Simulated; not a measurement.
Start of a relaxation of (Ge)10/(AlAs)8 zinc blende (110) superlattice on Ge (the substrate's cell is 0.3 % off cubic on its mesh, so the two in-plane strains differ):

```
CELL_PARAMETERS angstrom
      4.07765     0.00000     0.00000
      0.00000     5.75065     0.00000
      0.00000     0.00000    36.55440
ATOMIC_POSITIONS crystal
  Ge 0.00000 0.00000 0.00000
  Ge 0.50000 0.25000 0.00000
  Ge 0.50000 0.50000 0.05577
  Ge 0.00000 0.75000 0.05577
  Ge 0.00000 0.00000 0.11155
  Ge 0.50000 0.25000 0.11155
  Ge 0.50000 0.50000 0.16733
  Ge 0.00000 0.75000 0.16733
  Ge 0.00000 0.00000 0.22310
  Ge 0.50000 0.25000 0.22310
  Ge 0.50000 0.50000 0.27888
  Ge 0.00000 0.75000 0.27888
  Ge 0.00000 0.00000 0.33465
  Ge 0.50000 0.25000 0.33465
  Ge 0.50000 0.50000 0.39043
  Ge 0.00000 0.75000 0.39043
  Ge 0.00000 0.00000 0.44620
  Ge 0.50000 0.25000 0.44620
  Ge 0.50000 0.50000 0.50198
  Ge 0.00000 0.75000 0.50198
  Al 0.00000 0.00000 0.55750
  As 0.50000 0.25000 0.55750
  Al 0.50000 0.50000 0.61278
  As 0.00000 0.75000 0.61278
  Al 0.00000 0.00000 0.66807
  As 0.50000 0.25000 0.66807
  Al 0.50000 0.50000 0.72335
  As 0.00000 0.75000 0.72335
  Al 0.00000 0.00000 0.77863
  As 0.50000 0.25000 0.77863
  Al 0.50000 0.50000 0.83391
  As 0.00000 0.75000 0.83391
  Al 0.00000 0.00000 0.88919
  As 0.50000 0.25000 0.88919
  Al 0.50000 0.50000 0.94447
  As 0.00000 0.75000 0.94447
```

Level of theory: PBE (plane waves to 420 eV, PAW). Spin–orbit coupling is left out. Its k-point mesh 8×6×1, Fermi–Dirac width 0.01 eV.

Held fixed: cell quantities a, b, angles; free forces relaxed under 0.02 eV/Å.

### Question
What does it relax into, and how much energy is released?

### Answer
The energy falls by 0.062 eV, and the end has space group Pmn2_1, which the start had and the run cannot lower.

```
CELL_PARAMETERS angstrom
      4.07765     0.00000     0.00000
      0.00000     5.75065     0.00000
      0.00000     0.00000    36.57440
ATOMIC_POSITIONS crystal
  Ge 0.00000 0.99891 0.00166
  Ge 0.50000 0.24810 0.99933
  Ge 0.50000 0.48492 0.05621
  Ge 0.00000 0.73490 0.05591
  Ge 0.00000 0.98793 0.11148
  Ge 0.50000 0.23769 0.11200
  Ge 0.50000 0.48798 0.16761
  Ge 0.00000 0.73777 0.16726
  Ge 0.00000 0.98811 0.22300
  Ge 0.50000 0.23792 0.22328
  Ge 0.50000 0.48811 0.27898
  Ge 0.00000 0.73792 0.27870
  Ge 0.00000 0.98798 0.33437
  Ge 0.50000 0.23777 0.33471
  Ge 0.50000 0.48793 0.39049
  Ge 0.00000 0.73769 0.38997
  Ge 0.00000 0.98492 0.44577
  Ge 0.50000 0.23490 0.44607
  Ge 0.50000 0.49891 0.50032
  Ge 0.00000 0.74810 0.50265
  Al 0.00000 0.00914 0.55728
  As 0.50000 0.25985 0.55775
  Al 0.50000 0.51652 0.61273
  As 0.00000 0.76440 0.61329
  Al 0.00000 0.01467 0.66841
  As 0.50000 0.26338 0.66788
  Al 0.50000 0.51449 0.72319
  As 0.00000 0.76330 0.72359
  Al 0.00000 0.01449 0.77879
  As 0.50000 0.26330 0.77839
  Al 0.50000 0.51467 0.83357
  As 0.00000 0.76338 0.83410
  Al 0.00000 0.01652 0.88925
  As 0.50000 0.26440 0.88868
  Al 0.50000 0.50914 0.94469
  As 0.00000 0.75985 0.94423
```
